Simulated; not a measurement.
Take Au in the fcc (Cu type) structure (space group Fm-3m, No. 225; a = 4.1579 Å; relaxed with 0.1 eV smearing) as the base. Axes: x, y, z lie along the cube axes.

(Cell as relaxed with PBE.)

Levels (PAW): PBE (420 eV, no spin-orbit coupling); r2SCAN (500 eV, spin-orbit coupling left out).

Each level relaxes its own structure.

```csv
base,PBE,r2SCAN
volume per atom,17.97 Å³,17.54 Å³
lattice parameter a,4.158 Å,4.125 Å
band gap,zero,zero
```

The change: the cell is compressed by 1.00 % along z with no lateral relaxation; the atoms relax in the strained cell.

```tsv
quantity	PBE	r2SCAN
stress (xx, yy, zz, yz, xz, xy; compression positive)	(1.4, 1.4, 1.6, 0.0, 0.0, 0.0) GPa	[?]
shortest interatomic distance	2.925 Å	[?]
energy relative to the base (free energy F)	+0.9 meV/atom	[?]
```

Q: Predict the r2SCAN column.

A: 
- stress (xx, yy, zz, yz, xz, xy; compression positive), r2SCAN: (1.5, 1.5, 1.7, 0.0, 0.0, 0.0) GPa
- shortest interatomic distance, r2SCAN: 2.902 Å
- energy relative to the base (free energy F), r2SCAN: +0.9 meV/atom

PBE's shortest interatomic distance lies 0.023 Å above r2SCAN's (0.8 %); the two agree on the energy relative to the base. Neither level is exact; r2SCAN is the comparison here, not a measurement.

Whether these cells are dynamically stable was not tested.
